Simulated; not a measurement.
The parent structure is CdSe in the zinc blende structure (space group F-43m, No. 216; a = 6.082 Å). Axes: x, y, z lie along the cube axes.

Computed with Kohn–Sham DFT with the PBEsol functional, run with PAW and 420 eV plane waves, scalar-relativistic without spin-orbit coupling.

A first run, uniaxial strain ε_yy = −0.94 %, gives secant values C11 ≈ 64 GPa and C12 ≈ 48 GPa from its stress. A second run applies isotropic strain +1.21 %.

What does linear elasticity predict for the bulk modulus −ΔP/(ΔV/V₀) in the second run, and what does the run give?

Linear elasticity: (C11 + 2 C12)/3 = 53 GPa. The run gives 47 GPa; any difference comes from nonlinear terms at these strains and numerical noise.

No phonon test of stability was made.
